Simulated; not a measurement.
## Generalised stacking-fault line: Li (bcc), {110} plane, cut in the gap of 2.43 Å, slip along 1/2<111>

Method: PBE (plane waves to 420 eV, PAW).

One fault in a tilted periodic cell of 6 layers (14.576 Å high, held); atoms relax along the normal alone, which with the held height raises the peaks somewhat. Slip vector 2.975 Å long. k-points: Γ-centred 12×8×3 mesh; occupations: Fermi-Dirac, 0.10 eV; spin polarisation not allowed. Spin-orbit coupling is left out.

```tsv
fraction of slip	γ (mJ/m²)
0.000	0
0.083	5
0.167	19
0.250	38
0.333	56
0.417	70
0.500	74
0.583	70
0.667	57
0.750	39
0.833	20
0.917	7
```

highest fault energy on the line: 74 mJ/m² at 0.50 of the slip
inner minima (faults that can rest on this line): none on the points computed
steepest rise (ideal shear stress of rigid slip, from neighbouring points): 0.77 GPa
pressure of the held cell at the peak: 0.02 GPa
